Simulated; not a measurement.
The parent structure is KTaO₃ in the cubic perovskite structure (space group Pm-3m, No. 221).

```
KTaO3
1.0
    3.98530     0.00000     0.00000
    0.00000     3.98530     0.00000
    0.00000     0.00000     3.98530
K Ta O
1 1 3
Cartesian
  0.00000   0.00000   0.00000
  1.99265   1.99265   1.99265
  1.99265   0.00000   1.99265
  0.00000   1.99265   1.99265
  1.99265   1.99265   0.00000
```

Cartesian axes are those of the cell as printed.

Level of theory: PBEsol/PAW, without spin-orbit coupling.

Now apply this change: compressive biaxial strain of 1.80 % in the plane normal to [001], as in epitaxy on a mismatched substrate; the out-of-plane cell vector relaxes, while symmetry (P4/mmm) holds the atoms at their centrosymmetric sites, so that no polar displacement can form.

**Question.** What happens to the out-of-plane strain?

**Answer.** The out-of-plane strain amounts to +0.65 %.

**Question.** Estimate the effect on the in-plane stress.

**Answer.** The mean in-plane stress (compression positive) amounts to +10.1 GPa.

Whether these cells are dynamically stable was not tested.
